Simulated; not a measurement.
Take PbTiO3 (space group P4mm, No. 99; a = 3.8604 Å, c = 4.2601 Å) as the base.

Levels (PAW): PBEsol (420 eV, no SOC); HSE06 (420 eV, spin-orbit coupling left out).

The geometry is relaxed with PBEsol.

```
Property          Result
---------------  -------
PBEsol band gap  1.70 eV
```

What does HSE06 give at this geometry for the band gap?

The band gap rises by 1.23 eV (1.70 eV → 2.93 eV).

Single points use the geometry relaxed with PBEsol. The hybrid gap comes from the SCF mesh plus the semilocal run's edge points and a few special points and is an upper bound. Spin-orbit coupling, missing from the scalar runs, can matter with Pb. Stability against distortions was not tested. All final runs are without spin polarisation.
